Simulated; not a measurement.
A periodic model of amorphous Si$_{24}$Ge$_{24}$:

```xyz
48
Lattice="9.3467 0.7792 0.6710 0.7792 10.8755 0.2360 0.6710 0.2360 10.1891" Properties=species:S:1:pos:R:3 pbc="T T T"
Si     9.5263    10.1688     3.5634
Si    10.3681    10.8410     5.6990
Si     8.2711     7.8541     6.8879
Si     1.3993     4.0322     9.8997
Si     2.4454     7.0592     7.6096
Si     6.1790     9.0051     9.1534
Si     9.9785     2.5291    10.4265
Si     9.0131    10.5823     9.4224
Si     7.1201    10.6898     1.2915
Si     8.9042     6.4020    10.6723
Si     0.1749     0.5181     1.6758
Si     2.0507     5.4349     3.0010
Si     6.9671     1.2839     7.9422
Si     7.3205     5.2171     9.3688
Si     4.6652     1.5328     8.3374
Si     8.4773     8.2909     9.2183
Si     3.6433     4.0476     4.3386
Si     1.0917     7.8532     5.8110
Si     4.7246     7.6899    10.3150
Si     8.0450     1.7213     5.8556
Si     5.0564     5.4095    10.0754
Si     2.6371     4.1628     1.1367
Si     6.1144     8.8846     6.7760
Si     2.2197     4.7155     7.8367
Ge     2.5604     0.3490     2.0681
Ge     3.1337     7.5588     4.3121
Ge     7.9495     2.7051     3.5493
Ge     3.7747     2.4807     2.4493
Ge     5.9094    10.8626     5.3120
Ge     7.7097     2.8988     9.6755
Ge     4.4722     3.9769     8.1799
Ge     1.9841    10.6489     8.6640
Ge     9.2197     3.8387     6.1726
Ge     4.8562     7.6125     2.4329
Ge     2.9372     0.6964     6.6923
Ge     7.6747     5.5353     6.9433
Ge     6.1788     2.1319     1.8093
Ge     5.4474     4.7982     5.9929
Ge     2.2134     3.0841     6.0662
Ge     0.8934     7.3587     1.7744
Ge     5.5439    10.9922    10.5095
Ge     9.1971     4.9428     3.8844
Ge     7.9471     6.9599     2.8622
Ge     5.9221     5.2103     2.1895
Ge     7.1146     9.4277     3.3569
Ge     3.4570    10.0720     4.4983
Ge     4.5305     7.0961     6.3165
Ge     2.5278     8.3431     9.7240
```

The numbers are results of PBE, scalar-relativistic without spin-orbit coupling (plane waves to 420 eV, PAW), not measurements.

The cell was made by melting and quenching with the CHGNet potential and then relaxed with DFT. The hot cell started wider than the set density and was brought back towards it in steps. It is the lowest in DFT energy of 4 quenches. It is a model cell: composition and starting density were chosen by hand, and all elements were melted together. No dispersion term was used. A short ab initio anneal came between quench and relaxation. Its density started from a set value of 3.66 and ended at 3.92 g/cm³. The simulated quench (nominally 100 K/ps over its main leg) is rapid and tends to freeze in more defects than a deposited or slowly cooled glass has. Values belong to this one cell and scatter from quench to quench. Volume and shape were free in the relaxation. Stress components on the final sampling reach 0.6 GPa. On a 2×2×2 Γ-centred mesh force components of up to 0.27 eV/Å stay, since the relaxation ran on one k-point at (1/4, 1/4, 1/4).

Neighbours within Si-Si 2.66 Å, Si-Ge 2.80 Å, Ge-Ge 2.85 Å count as bonded.

Q: Give the coordination numbers, mean bond lengths and angles.

A: 
```json
{
 "Mean coordination of Si": "4.08 (22 with 4, 2 with 5)",
 "Mean coordination of Ge": "4.00 (2 with 3, 20 with 4, 2 with 5)",
 "Mean Si-Si bond": "2.376 Å (spread 0.041 Å, 29 counted)",
 "Mean Ge-Ge bond": "2.572 Å (spread 0.092 Å, 28 counted)",
 "Mean Si-Ge bond": "2.474 Å (spread 0.080 Å, 40 counted)",
 "Bond angle at Si": "mean 108.5°, spread 15.9°",
 "Bond angle at Ge": "mean 107.3°, spread 18.4°"
}
```

Q: Which atoms depart from the most common coordination of their element?

A: Si12 has 5 (Si22 2.33 Å, Si17 2.50 Å, Ge42 2.55 Å, Ge40 2.56 Å, Ge26 2.72 Å); Si21 has 5 (Si19 2.32 Å, Si22 2.38 Å, Si14 2.38 Å, Ge31 2.45 Å, Ge44 2.77 Å); Ge26 has 5 (Ge47 2.49 Å, Ge46 2.54 Å, Ge34 2.55 Å, Si18 2.55 Å, Si12 2.72 Å); Ge34 has 3 (Si19 2.45 Å, Ge26 2.55 Å, Ge44 2.64 Å); Ge43 has 5 (Si10 2.52 Å, Ge42 2.58 Å, Ge40 2.61 Å, Ge45 2.65 Å, Ge44 2.76 Å); Ge44 has 3 (Ge34 2.64 Å, Ge43 2.76 Å, Si21 2.77 Å).
